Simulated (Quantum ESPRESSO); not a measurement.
**Input and output of a self-consistent single point for LaMg11Al (C2/m, 13 atoms in the cell) (Quantum ESPRESSO)**

Computed with PBEsol, GBRV 1.5 ultrasoft (PBESOL) pseudopotentials (plane waves; Quantum ESPRESSO).

Input as run:

```fortran
&CONTROL
  calculation = 'scf',
  prefix = 'run',
  outdir = './work',
  pseudo_dir = './',
  verbosity = 'high',
  tprnfor = .true.,
  tstress = .true.,
/
&SYSTEM
  ibrav = 0,
  nat = 13,
  ntyp = 3,
  ecutwfc = 40,
  ecutrho = 200,
  occupations = 'smearing',
  smearing = 'fermi-dirac',
  degauss = 0.0099958,
/
&ELECTRONS
  conv_thr = 1e-10,
/
ATOMIC_SPECIES
La   138.9055  la_pbesol_v1.uspp.F.UPF
Mg    24.3050  mg_pbesol_v1.4.uspp.F.UPF
Al    26.9815  al_pbesol_v1.uspp.F.UPF
ATOMIC_POSITIONS {crystal}
La    0.0000000000    0.0000000000    0.0000000000
Mg    0.5008300000    0.7132700000    0.2176800000
Mg    0.4991700000    0.2867300000    0.7823200000
Mg    0.2867300000    0.4991700000    0.7823200000
Mg    0.7132700000    0.5008300000    0.2176800000
Mg    0.9958000000    0.6495400000    0.6476300000
Mg    0.0042000000    0.3504600000    0.3523700000
Mg    0.3504600000    0.0042000000    0.3523700000
Mg    0.6495400000    0.9958000000    0.6476300000
Mg    0.0000000000    0.0000000000    0.5000000000
Mg    0.0000000000    0.5000000000    0.0000000000
Mg    0.5000000000    0.0000000000    0.0000000000
Al    0.5000000000    0.5000000000    0.5000000000
K_POINTS {automatic}
5 5 3  0 0 0
CELL_PARAMETERS {angstrom}
   3.0067850000    -7.2171700000     0.0000000000
   3.0067850000     7.2171700000     0.0000000000
  -2.9412360000     0.0000000000     7.1031210000
```

Log, with long lists cut:

```
     Message from routine setup:
     using ibrav=0 with symmetry is DISCOURAGED, use correct ibrav instead
     G-vector sticks info
     --------------------
     sticks:   dense  smooth     PW     G-vecs:    dense   smooth      PW
     Sum        2469    1965    581                99335    71083   11419

     bravais-lattice index     =            0
     lattice parameter (alat)  =      14.7747  a.u.
     unit-cell volume          =    2080.3917 (a.u.)^3
     number of atoms/cell      =           13
     number of atomic types    =            3
     number of electrons       =       124.00
     number of Kohn-Sham states=           74
     kinetic-energy cutoff     =      40.0000  Ry
     charge density cutoff     =     200.0000  Ry
     scf convergence threshold =      1.0E-10
     mixing beta               =       0.7000
     number of iterations used =            8  plain     mixing
     Exchange-correlation= SLA  PW   PSX  PSC
                           (   1   4  10   8   0   0   0)

     crystal axes: (cart. coord. in units of alat)
               a(1) = (   0.384575  -0.923094   0.000000 )
               a(2) = (   0.384575   0.923094   0.000000 )
               a(3) = (  -0.376191   0.000000   0.908507 )

     reciprocal axes: (cart. coord. in units 2 pi/alat)
               b(1) = (  1.300136 -0.541657  0.538356 )
               b(2) = (  1.300136  0.541657  0.538356 )
               b(3) = ( -0.000000  0.000000  1.100708 )

     ./la_pbesol_v1.uspp.F.UPF
     Pseudo is Ultrasoft + core correction, Zval = 11.0
     Using radial grid of  995 points,  8 beta functions with:
     Q(r) pseudized with  8 coefficients,  rinner =    1.700   1.700   1.700
                                                       1.700   1.700   1.700
                                                       1.700

     ./mg_pbesol_v1.4.uspp.F.UPF
     Pseudo is Ultrasoft, Zval = 10.0
   [... lines left out ...]
         7        Mg     tau(   7) = (  0.0042000  0.3504600  0.3523700  )
         8        Mg     tau(   8) = (  0.3504600  0.0042000  0.3523700  )
         9        Mg     tau(   9) = (  0.6495400  0.9958000  0.6476300  )
        10        Mg     tau(  10) = (  0.0000000  0.0000000  0.5000000  )
        11        Mg     tau(  11) = (  0.0000000  0.5000000  0.0000000  )
        12        Mg     tau(  12) = (  0.5000000  0.0000000  0.0000000  )
        13        Al     tau(  13) = (  0.5000000  0.5000000  0.5000000  )

     number of k points=    24  Fermi-Dirac smearing, width (Ry)=  0.0100
                       cart. coord. in units 2pi/alat
        k(    1) = (   0.0000000   0.0000000   0.0000000), wk =   0.0266667
        k(    2) = (   0.0000000   0.0000000   0.3669025), wk =   0.0533333
        k(    3) = (   0.2600272   0.1083314   0.1076712), wk =   0.1066667
   [... 21 lines left out ...]

     Dense  grid:    99335 G-vectors     FFT dimensions: (  72,  72,  72)

     Smooth grid:    71083 G-vectors     FFT dimensions: (  60,  60,  60)

     Initial potential from superposition of free atoms

     starting charge     120.6658, renormalised to     124.0000

     negative rho (up, down):  7.817E-02 0.000E+00
     Self-consistent Calculation

     iteration #  1     ecut=    40.00 Ry     beta= 0.70
     Davidson diagonalization with overlap

---- Real-time Memory Report at c_bands before calling an iterative solver
           946 MiB given to the printing process from OS
           370 MiB allocation reported by mallinfo(arena+hblkhd)
------------------
     ethr =  1.00E-02,  avg # of iterations =  5.1

     negative rho (up, down):  5.594E-02 0.000E+00

     total energy              =   -1484.48732884 Ry
     estimated scf accuracy    <       1.88186643 Ry

     iteration #  2     ecut=    40.00 Ry     beta= 0.70
     Davidson diagonalization with overlap

---- Real-time Memory Report at c_bands before calling an iterative solver
          1278 MiB given to the printing process from OS
           415 MiB allocation reported by mallinfo(arena+hblkhd)
------------------
     ethr =  1.52E-03,  avg # of iterations =  7.3

     negative rho (up, down):  6.127E-02 0.000E+00

     total energy              =   -1484.50547800 Ry
   [... lines left out ...]
     estimated scf accuracy    <       0.93944493 Ry

   [... 9 blocks of this kind left out ...]

     iteration # 13     ecut=    40.00 Ry     beta= 0.70
     Davidson diagonalization with overlap

---- Real-time Memory Report at c_bands before calling an iterative solver
          1295 MiB given to the printing process from OS
           432 MiB allocation reported by mallinfo(arena+hblkhd)
------------------
     ethr =  4.02E-12,  avg # of iterations =  5.1

     negative rho (up, down):  5.900E-02 0.000E+00

     total energy              =   -1485.21084042 Ry
     estimated scf accuracy    <          3.9E-10 Ry

     iteration # 14     ecut=    40.00 Ry     beta= 0.70
     Davidson diagonalization with overlap

---- Real-time Memory Report at c_bands before calling an iterative solver
          1295 MiB given to the printing process from OS
           432 MiB allocation reported by mallinfo(arena+hblkhd)
------------------
     ethr =  3.16E-13,  avg # of iterations =  4.2

     negative rho (up, down):  5.900E-02 0.000E+00
     End of self-consistent calculation

          k = 0.0000 0.0000 0.0000 (  8859 PWs)   bands (ev):

   -69.5770 -69.5768 -69.5760 -69.5760 -69.4191 -69.4182 -69.4181 -69.4173
   -69.3929 -69.3906 -69.3614 -36.5438 -36.5428 -36.5427 -36.5396 -36.5394
   -36.5390 -36.5358 -36.5351 -36.5336 -36.5325 -36.5292 -36.5290 -36.4008
   -36.3986 -36.3947 -36.3902 -36.3845 -36.3833 -36.3804 -36.3783 -36.3778
   -36.3776 -36.3750 -36.3739 -36.3675 -36.3632 -36.3609 -36.3494 -36.3429
   -36.3346 -36.3345 -36.3276 -36.3116 -27.1292 -10.7618 -10.7300 -10.7300
    -1.0484   0.9921   2.1030   2.2446   2.8605   3.6629   3.6669   4.1404
     4.4262   4.6019   4.6293   4.6710   4.7875   4.8728   5.2224   5.7626
     6.6138   7.5293   7.6372   7.6470   7.6539   7.6568   7.6636   7.6658
     7.7142   7.9853

     occupation numbers
     1.0000   1.0000   1.0000   1.0000   1.0000   1.0000   1.0000   1.0000
     1.0000   1.0000   1.0000   1.0000   1.0000   1.0000   1.0000   1.0000
     1.0000   1.0000   1.0000   1.0000   1.0000   1.0000   1.0000   1.0000
     1.0000   1.0000   1.0000   1.0000   1.0000   1.0000   1.0000   1.0000
     1.0000   1.0000   1.0000   1.0000   1.0000   1.0000   1.0000   1.0000
     1.0000   1.0000   1.0000   1.0000   1.0000   1.0000   1.0000   1.0000
     1.0000   1.0000   1.0000   1.0000   1.0000   1.0000   1.0000   1.0000
     1.0000   1.0000   1.0000   1.0000   0.9999   0.9998   0.9976   0.8885
     0.0150   0.0000   0.0000   0.0000   0.0000   0.0000   0.0000   0.0000
     0.0000   0.0000

          k = 0.0000 0.0000 0.3669 (  8888 PWs)   bands (ev):

   -69.5770 -69.5768 -69.5760 -69.5760 -69.4191 -69.4182 -69.4181 -69.4173
   -69.3929 -69.3906 -69.3614 -36.5439 -36.5429 -36.5425 -36.5397 -36.5392
   -36.5391 -36.5355 -36.5348 -36.5339 -36.5328 -36.5292 -36.5290 -36.4000
   -36.3982 -36.3959 -36.3907 -36.3845 -36.3818 -36.3817 -36.3781 -36.3781
   -36.3773 -36.3755 -36.3739 -36.3673 -36.3629 -36.3608 -36.3491 -36.3424
   -36.3347 -36.3346 -36.3281 -36.3116 -27.1292 -10.7624 -10.7305 -10.7299
    -0.7875   0.4353   2.0633   2.2634   2.9706   3.3199   3.8111   3.9448
   [... lines left out ...]
     the Fermi energy is     6.0449 ev
!    total energy              =   -1485.21084042 Ry
   [... lines left out ...]
     atom    2 type  2   force =    -0.00163758   -0.00081097   -0.00050508
     atom    3 type  2   force =     0.00163758    0.00081097    0.00050508
     atom    4 type  2   force =     0.00163758   -0.00081097    0.00050508
     atom    5 type  2   force =    -0.00163758    0.00081097   -0.00050508
     atom    6 type  2   force =    -0.00098452   -0.00021157   -0.00247403
     atom    7 type  2   force =     0.00098452    0.00021157    0.00247403
     atom    8 type  2   force =     0.00098452   -0.00021157    0.00247403
     atom    9 type  2   force =    -0.00098452    0.00021157   -0.00247403
     atom   10 type  2   force =     0.00000000    0.00000000    0.00000000
     atom   11 type  2   force =     0.00000000    0.00000000    0.00000000
     atom   12 type  2   force =     0.00000000    0.00000000    0.00000000
     atom   13 type  3   force =     0.00000000    0.00000000    0.00000000

     Total force =     0.006551     Total SCF correction =     0.000017

     negative rho (up, down):  5.900E-02 0.000E+00
          total   stress  (Ry/bohr**3)                   (kbar)     P=       -8.67
  -0.00013817   0.00000000   0.00000444          -20.33        0.00        0.65
   0.00000000  -0.00001970   0.00000000            0.00       -2.90        0.00
   0.00000444   0.00000000  -0.00001904            0.65        0.00       -2.80

   JOB DONE.
```

The run converged in 14 iterations.

The starting cell comes from a database of computed structures (which also holds hypothetical and non-ambient phases and stackings), without a prior relaxation at this level.

Cost on one core of a shared machine: roughly 10 min.
